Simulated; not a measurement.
## Pulling apart antifluorite Mg2Si on a (110) plane

A periodic column of 18 atoms of antifluorite Mg2Si on a (110) plane, 13.5 Å high with a cross-section of 28.63 Å², is opened rigidly by δ between two planes (each of composition Mg2Si) that lie 2.25 Å apart in the crystal; no atom relaxes. E is the energy per area over the closed crystal. It reaches 1.69 J/m² at δ = 3.5 Å and 1.717 J/m² at 7 Å, which is taken as W, the work of separation into unrelaxed faces. Rose's binding relation, made for metals, has E = W·[1 - (1 + t)·exp(-t)] with t = δ/λ, so each row gives a t, and t should be a line through zero in δ. At large t a small error in W moves t much: 1 % in W is about 0.05 at t = 3. Calculation: PBE (plane waves to 420 eV, PAW). All rows share a 6×5×2 k mesh and Fermi-Dirac smearing of 0.05 eV (energies taken to zero smearing), without spin polarisation or spin-orbit coupling.

```csv
δ (Å),t,E (J/m²)
0.30,0.47,0.141
0.45,0.72,0.277
0.60,0.96,0.430
0.80,1.30,0.638
1.00,1.63,0.834
1.70,?,?
```

**Question.** Fit t against δ with a straight line, and predict the withheld value at δ = 1.70.

**Answer.** With u = δ - 0.63, the rows have u = -0.33000, -0.18000, -0.03000, 0.17000, 0.37000. Means: u 0, t 1.016. About the means, the sum of products is 0.51060 and the sum of squares of u is 0.30800; the slope is their ratio. Least squares gives t = 1.016 + 1.658·u. Residuals (row less fit): 0.001, 0.002, -0.006, 0.002, 0.001; standard error 0.004 (degrees of freedom: 3). The slope gives λ = 0.60 Å, and the line's value at δ = 0 is -0.03, where the relation has zero. The relation's largest opening stress is W/(e·λ) = 1.717/(2.718 × 0.60) × 10 = 11 GPa; the steepest step between computed openings has 10 GPa. At the withheld row, u = 1.07000, so t = 1.016 + 1.658 × 1.07000 = 2.790. The calculation gives 2.87, 0.080 above the prediction (3.3 % of the range of t from the first row to this one). The row lies outside the fitted rows, so this is an extrapolation.

At this level the closed crystal has almost no gap. Openings of 0.15, 1.3, 2.2 and 2.8 Å were run too and aren't shown. Only series are tabulated where E rises all the way to W of 0.6 J/m² or more and the shown t lie near a line through zero, so the table doesn't show how often the relation holds.

In energy, the predicted t means E = 1.717 × [1 - (1 + 2.79)·exp(-2.79)] = 1.32 J/m², against 1.34 J/m² from the run.

Each row is one calculation, so residuals can be the form's limits or numerical noise.
